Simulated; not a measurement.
The reference is SiO$_{2}$ (space group P4_2/nmc, No. 137; a = 2.821 Å, c = 8.603 Å). Axes: x, y, z lie along a, b, c of the conventional cell.

Now apply this change: biaxial strain +2.88 %, plane normal [001] (Cartesian); in-plane vectors clamped, the third vector and the atoms free.

Levels (PAW): PBEsol (420 eV, no SOC); r2SCAN (500 eV, no spin-orbit coupling).

The geometry is relaxed with PBEsol.

| Property | Result |
|---|---|
| PBEsol gap character | indirect, M–Γ (40 % along) → Γ |
| PBEsol lowest conduction level above the VBM at special points | Γ 4.49 eV; Z 5.24 eV; M 7.18 eV; X 7.22 eV |
| PBEsol pressure | -5.58 GPa |

**Question.** How does going to r2SCAN change the gap character, lowest conduction level above the VBM at special points and pressure?

**Answer.** The gap character goes from indirect, M–Γ (40 % along) → Γ to indirect, k = (1/4, 1/4, 0) in the run's primitive reciprocal basis → Γ; the lowest conduction level above the VBM at special points changes from Γ 4.49 eV; Z 5.24 eV; M 7.18 eV; X 7.22 eV to Γ 5.35 eV; Z 6.12 eV; M 8.11 eV; X 8.25 eV; the pressure decreases by 2.78 GPa to -8.36 GPa.

Single-point levels were not relaxed again; they use the geometry named. Relaxations keep the symmetry of their start, so a distortion to a lower symmetry or another phase is not found. SiO2 in this structure type is a model phase that may not exist.
